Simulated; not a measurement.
Consider BeS in the zinc blende structure (space group F-43m, No. 216; a = 4.876 Å). Axes: x, y, z lie along the cube axes.

Computed with PBE/PAW, no spin-orbit coupling.

The change: the cell is compressed by 0.50 % along z with no lateral relaxation; the atoms relax in the strained cell.

Predict the stress tensor and what it implies for the stiffness.

Stress of the strained cell less that of the base (GPa, compression positive):
```
   0.31    0.00    0.00
   0.00    0.31    0.00
   0.00    0.00    0.79
```

Then −Δσ_ii/ε with ε = -0.0050 gives relaxed-ion elastic constants: C33 ≈ 158 GPa, C13 ≈ 62 GPa and C23 ≈ 62 GPa.

Whether these cells are dynamically stable was not tested.
